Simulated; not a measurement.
We consider L1₂ (Cu3Au-type) Pd₃Fe, described by rVV10 (PAW).

Run with plane-wave cutoff 520 eV, 14×14×14 k mesh, Fermi–Dirac smearing 0.05 eV, spin-polarised with parallel moments, scalar-relativistic PAW data made under PBE.

Properties against volume:

```tsv
V (Å³/atom)	P (GPa)	moment (μB per cell of 4 atoms)
14.115	12.05	4.22
14.416	7.54	4.23
14.716	3.55	4.24
15.016	0.03	4.25
15.317	-3.08	4.26
15.617	-5.83	4.27
15.917	-8.26	4.28
```
